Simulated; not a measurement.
Consider a periodic stack without vacuum, rock-salt TiN (1 1 1) on LiTaO3 (0 0 1) (film strained to the substrate, started from cuts of the bulks and a machine-learned relaxation): substrate slab Li6Ta6O18, film N12Ti12, surface cells [[0, -1], [1, 0]] and [[1, -2], [2, -1]], film strained by -0.2 and -0.2 %, outermost planes O/Li and N/Ti as cut, which need not be the usual terminations and can put a slab off its formula. Its start:

```yaml
crystal:
  lattice:
    - [5.19138, 0.00000, -0.06208]
    - [2.59569, 4.49587, 0.06857]
    - [-1.60951, 2.10669, 24.20117]
  atoms:
    - { symbol: Li, position: [0.90971, 0.34735, 0.56605] }
    - { symbol: Li, position: [0.93686, 0.99283, 0.09298] }
    - { symbol: Ta, position: [0.23980, 0.69844, 0.55360] }
    - { symbol: Ta, position: [0.25509, 0.34395, 0.07156] }
    - { symbol: O, position: [0.19711, 0.08021, 0.02042] }
    - { symbol: O, position: [0.53232, 0.36922, 0.02071] }
    - { symbol: O, position: [0.91687, 0.70008, 0.02174] }
    - { symbol: O, position: [0.57611, 0.98506, 0.11997] }
    - { symbol: O, position: [0.95798, 0.35010, 0.11959] }
    - { symbol: O, position: [0.32597, 0.60325, 0.12073] }
    - { symbol: Li, position: [0.34712, 0.26076, 0.19900] }
    - { symbol: Li, position: [0.73629, 0.53704, 0.29171] }
    - { symbol: Ta, position: [0.65384, 0.61713, 0.16523] }
    - { symbol: Ta, position: [0.05230, 0.88950, 0.26140] }
    - { symbol: O, position: [0.97598, 0.62647, 0.21569] }
    - { symbol: O, position: [0.36497, 0.86938, 0.21718] }
    - { symbol: O, position: [0.73243, 0.25896, 0.21649] }
    - { symbol: O, position: [0.36816, 0.53193, 0.31298] }
    - { symbol: O, position: [0.75772, 0.89963, 0.31213] }
    - { symbol: O, position: [0.12504, 0.14479, 0.31294] }
    - { symbol: Li, position: [0.14039, 0.80737, 0.38910] }
    - { symbol: Li, position: [0.52495, 0.08549, 0.48325] }
    - { symbol: Ta, position: [0.44912, 0.16203, 0.35683] }
    - { symbol: Ta, position: [0.84682, 0.43453, 0.45260] }
    - { symbol: O, position: [0.76717, 0.17332, 0.40887] }
    - { symbol: O, position: [0.16078, 0.41155, 0.41032] }
    - { symbol: O, position: [0.52851, 0.80484, 0.40923] }
    - { symbol: O, position: [0.15370, 0.07417, 0.50633] }
    - { symbol: O, position: [0.54625, 0.45768, 0.50590] }
    - { symbol: O, position: [0.92154, 0.68959, 0.50585] }
    - { symbol: N, position: [0.58502, 0.33581, 0.61391] }
    - { symbol: N, position: [0.96836, 0.63301, 0.61473] }
    - { symbol: N, position: [0.26627, 0.95514, 0.61450] }
    - { symbol: N, position: [0.33754, 0.57910, 0.71384] }
    - { symbol: N, position: [0.67045, 0.91274, 0.71364] }
    - { symbol: N, position: [0.00416, 0.24569, 0.71307] }
    - { symbol: N, position: [0.07064, 0.85027, 0.81536] }
    - { symbol: N, position: [0.40445, 0.18301, 0.81532] }
    - { symbol: N, position: [0.73721, 0.51672, 0.81537] }
    - { symbol: N, position: [0.80572, 0.12119, 0.91711] }
    - { symbol: N, position: [0.13956, 0.45333, 0.91838] }
    - { symbol: N, position: [0.47184, 0.78702, 0.91707] }
    - { symbol: Ti, position: [0.96044, 0.94833, 0.66036] }
    - { symbol: Ti, position: [0.30818, 0.27294, 0.66009] }
    - { symbol: Ti, position: [0.64109, 0.61464, 0.66094] }
    - { symbol: Ti, position: [0.70300, 0.21549, 0.76335] }
    - { symbol: Ti, position: [0.03727, 0.54758, 0.76334] }
    - { symbol: Ti, position: [0.36897, 0.88170, 0.76323] }
    - { symbol: Ti, position: [0.43588, 0.48629, 0.86511] }
    - { symbol: Ti, position: [0.77105, 0.81841, 0.86507] }
    - { symbol: Ti, position: [0.10381, 0.15373, 0.86517] }
    - { symbol: Ti, position: [0.17034, 0.76698, 0.96446] }
    - { symbol: Ti, position: [0.51321, 0.08239, 0.96403] }
    - { symbol: Ti, position: [0.82833, 0.42668, 0.96459] }
```

The start was prepared with a machine-learned potential, and the result is one local minimum, with the in-plane cell held and forces under 0.04 eV/Å; the film can end far from its bulk form.

Calculation: PBE (plane waves to 420 eV, PAW). Scalar-relativistic, without spin–orbit coupling; the runs are not spin-polarised; PBE gaps are too small against experiment. Its k-point mesh 6×6×1, Fermi–Dirac width 0.05 eV.

Q: Predict the relaxed interface.

A: The interface area is 23.3 Å² and the period comes out as 24.06 Å. The gaps between the outermost planes at the two interfaces comes out as 1.07 and 1.19 Å and the O–Ti contacts across the interfaces within 1.22 times the sum of covalent radii comes out as 9, mean 2.11 Å. The Ta–Ti contacts across the interfaces within 1.22 times the sum of covalent radii is 6, mean 3.08 Å and the Li–N contacts across the interfaces within 1.22 times the sum of covalent radii is 3, mean 2.07 Å. The Li–Ti contacts across the interfaces within 1.22 times the sum of covalent radii is 3, mean 2.83 Å.
